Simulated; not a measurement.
The reference is W in the bcc (W type) structure (space group Im-3m, No. 229; a = 3.1839 Å; relaxed with 0.1 eV smearing). Axes: x, y, z lie along the cube axes.

Computed with Kohn–Sham DFT with the PBE functional, run with PAW and 420 eV plane waves, without spin-orbit coupling, earlier PAW set.

Base values:

| Property | Result |
|---|---|
| Pressure | 0.0 GPa |

Now apply this change: compressive biaxial strain of 1.75 % in the plane normal to [001], as in epitaxy on a mismatched substrate; the out-of-plane cell vector and the atoms relax.

Question: What happens to the pressure, out-of-plane strain and energy relative to the base?

Answer: The pressure (mean of the normal stresses, compression positive) goes from zero to 6.7 GPa; the out-of-plane strain comes out as +1.46 %; the energy goes up by 18 meV/atom.

No phonon test of stability was made. All final runs are without spin polarisation.
